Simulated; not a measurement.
```xyz
7
Lattice="3.5036 0.0000 0.0000 -1.7518 3.0342 0.0000 0.0000 0.0000 32.9500" Properties=species:S:1:pos:R:3 pbc="T T T"
Te     1.7518     1.0114     9.0990
Mo     0.0000     2.0228    10.9138
Te     1.7518     1.0114    12.7919
Y      0.0000     0.0000    15.4043
Y      1.7518     1.0114    18.1786
Y      0.0000     0.0000    21.0877
Y      1.7518     1.0114    23.8946
```

Values marked by level come from PBE+D3(BJ) (plane waves to 420 eV, PAW); PBE (plane waves to 420 eV, PAW); r2SCAN (plane waves to 500 eV, PAW). Geometries and values that name no level are of the first. No spin–orbit coupling; the runs are not spin-polarised; with elements this heavy it can move edges by tenths of an eV. Its k-point mesh 15×15×1, Fermi–Dirac width 0.05 eV. A dipole correction is on.

Name the layers and their stacking, and give its binding and band alignment.

Y-slab (1×1) on MoTe2 (1×1), started at antiparallel, shifted by (1/3,2/3) (MoTe2 trigonal-prismatic (1H); facing atoms over hollows or bridges; layers strained to one cell); the local minimum reached from a spacing of 2.9 Å, and another start can end elsewhere.
| Quantity | Result |
|---|---|
| step of the vacuum level across the stack (top less bottom) | -0.75 eV |
| in-plane strain of Y-slab against the same thin slab relaxed alone | -1.1 % |
| interaction energy of the frozen layers | -99.7 meV/Å² |
| interaction energy without the D3 term at this geometry | -54.9 meV/Å² |
| interaction energy at r2SCAN, without a dispersion term, at this geometry | -65.4 meV/Å² |
| spacing and interaction energy when relaxed at plain PBE | 2.7 Å and -57.0 meV/Å² |
| work functions of the lower and upper faces | 4.07 and 3.32 eV |
| estimate of the barrier from a rigid shift of the sheet's edges | withheld, since binding this strong or this close can mix the sheet's bands with the metal's |
| work function of the free Y-slab face | 3.34 eV |
| electron barrier by the Schottky–Mott rule, from the layers frozen as in the stack | -0.26 eV |
